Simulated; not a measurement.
A self-consistent single point of the (100) slab of TiB2 (cut from a parent of space group no. 191; 9 atoms in the cell) with the unnamed code.

Computed with PBE (plane waves, PAW; the unnamed code).

The change in words: vacuum of 4 angstrom (first run: 14 Å). Reference geometry:
```yaml
crystal:
  lattice:
    - [3.01485, 0.00000, 0.00000]
    - [0.00000, 3.21385, 0.00000]
    - [0.00000, 0.00000, 20.96250]
  atoms:
    - { symbol: Ti, position: [0.25000, 0.00000, 0.37545] }
    - { symbol: B, position: [0.75000, 0.50000, 0.33393] }
    - { symbol: B, position: [0.75000, 0.50000, 0.41696] }
    - { symbol: Ti, position: [0.75000, 0.00000, 0.50000] }
    - { symbol: B, position: [0.25000, 0.50000, 0.45848] }
    - { symbol: B, position: [0.25000, 0.50000, 0.54151] }
    - { symbol: Ti, position: [0.25000, 0.00000, 0.62455] }
    - { symbol: B, position: [0.75000, 0.50000, 0.58303] }
    - { symbol: B, position: [0.75000, 0.50000, 0.66607] }
```

Reference input (self-consistent single point, DFT, PBE, plane waves, default PAW files): basis.ecutwfc = 420 eV; kpoints.mp_grid.grid = 10 9 1; hamiltonian.xc = pbe; hamiltonian.pseudopotentials = {kind: paw} (the program's default PAW files); scf.occupations.method = fermi_dirac; scf.occupations.width = 0.1 eV. This run's input differs from it in these lines:

Unnamed-code input:
```diff
@@ -5,13 +5,13 @@
     - [0.000000, 3.213850, 0.000000]
-    - [0.000000, 0.000000, 20.962496]
+    - [0.000000, 0.000000, 10.962483]
   atoms:
-    - { symbol: Ti, position: [0.250000, 0.000000, 0.375446] }
-    - { symbol: B, position: [0.750000, 0.500000, 0.333930] }
-    - { symbol: B, position: [0.750000, 0.500000, 0.416963] }
-    - { symbol: Ti, position: [0.750000, 0.000000, 0.499998] }
-    - { symbol: B, position: [0.250000, 0.500000, 0.458481] }
-    - { symbol: B, position: [0.250000, 0.500000, 0.541514] }
-    - { symbol: Ti, position: [0.250000, 0.000000, 0.624554] }
-    - { symbol: B, position: [0.750000, 0.500000, 0.583032] }
-    - { symbol: B, position: [0.750000, 0.500000, 0.666070] }
+    - { symbol: Ti, position: [0.250000, 0.000000, 0.261827] }
+    - { symbol: B, position: [0.750000, 0.500000, 0.182440] }
+    - { symbol: B, position: [0.750000, 0.500000, 0.341216] }
+    - { symbol: Ti, position: [0.750000, 0.000000, 0.499996] }
+    - { symbol: B, position: [0.250000, 0.500000, 0.420607] }
+    - { symbol: B, position: [0.250000, 0.500000, 0.579383] }
+    - { symbol: Ti, position: [0.250000, 0.000000, 0.738173] }
+    - { symbol: B, position: [0.750000, 0.500000, 0.658774] }
+    - { symbol: B, position: [0.750000, 0.500000, 0.817560] }
 basis:
```

Output, abridged:

```
SCF iter   1: F=—  HF=-8438.216182 eV  |F-HF|=—  |Δ(HF+E_count)|=         —  Δρ=5.73e-3  dr2=8.61e-2  ethr=1.77e-3  ⟨swp⟩=5.4  Hψ=4514  notcnv=0
all-band conjugate gradients solve this SCF's bands
preconditioner: auto → LDOS
SCF iter   2: F=—  HF=-8438.216087 eV  |F-HF|=—  |Δ(HF+E_count)|=   9.47e-5  Δρ=2.85e-3  dr2=1.28e-2  ethr=1.60e-4  ⟨swp⟩=2.1  Hψ=1823  notcnv=0
SCF iter   3: F=—  HF=-8438.213158 eV  |F-HF|=—  |Δ(HF+E_count)|=   2.93e-3  Δρ=9.36e-4  dr2=1.47e-3  ethr=2.37e-5  ⟨swp⟩=2.0  Hψ=1532  notcnv=0
SCF iter   4: F=—  HF=-8438.212818 eV  |F-HF|=—  |Δ(HF+E_count)|=   3.40e-4  Δρ=1.47e-4  dr2=3.63e-5  ethr=2.73e-6  ⟨swp⟩=2.3  Hψ=1578  notcnv=0
SCF iter   5: F=—  HF=-8438.212792 eV  |F-HF|=—  |Δ(HF+E_count)|=   2.51e-5  Δρ=4.69e-5  dr2=3.59e-6  ethr=6.72e-8  ⟨swp⟩=3.1  Hψ=1802  notcnv=0
SCF iter   6: F=—  HF=-8438.212793 eV  |F-HF|=—  |Δ(HF+E_count)|=   7.95e-7  Δρ=1.09e-5  dr2=1.75e-7  ethr=6.65e-9  ⟨swp⟩=2.1  Hψ=1397  notcnv=0
SCF iter   7: F=-8438.212793 eV  HF=-8438.212793 eV  |F-HF|=2.40e-9  |Δ(HF+E_count)|=   1.20e-7  Δρ=2.28e-6  dr2=6.40e-9  ethr=1.85e-10  ⟨swp⟩=7.4  Hψ=4560  notcnv=0
SCF 1 converged in 7 iterations: F = -8438.212793 eV  dr2 = 6.40e-9
Free energy (F): -8438.212793 eV
Internal energy: -8438.133333 eV  (E = F + TS)
E sigma→0 (E₀):  -8438.173063 eV
Entropy (-TS):   -0.079460 eV (-8.829 meV/atom)
Fermi energy:    9.406376 eV
--- Forces (eV/Å), atoms counted from 1 ---
  atom   1  Ti     0.00000000     0.00000000    -1.23477370
  atom   2  B      0.00000000     0.00000000     0.92991491
  atom   3  B      0.00000000     0.00000000    -0.29012428
  atom   4  Ti     0.00000000     0.00000000     0.00000000
  atom   5  B      0.00000000     0.00000000    -0.02118196
  atom   6  B      0.00000000     0.00000000     0.02118196
  atom   7  Ti     0.00000000     0.00000000     1.23477370
  atom   8  B      0.00000000     0.00000000     0.29012428
  atom   9  B      0.00000000     0.00000000    -0.92991491
--- Stress (GPa, compression-positive) ---
       -6.762647       0.000000       0.000000
        0.000000      -7.141891       0.000000
        0.000000       0.000000       1.305115
  P = ⅓ Tr σ = -4.1998 GPa (-41.998 kbar)
  The stress holds the Pulay correction. Without it, at fixed plane waves, as pw.x and ABINIT print it: P = -4.3464 GPa
```

The run converged in 7 iterations. Against the reference run the free energy goes down by 2.3 meV/atom and the largest force goes from 1.211 to 1.235 eV/Å.

The starting cell has typed, rounded lattice constants, without a prior relaxation at this level. The slab is cut from that crystal, and its faces are unrelaxed. Its lattice was rescaled by up to half a per cent. Spin polarisation is off. Forces in this geometry exceed 1 eV/Å.
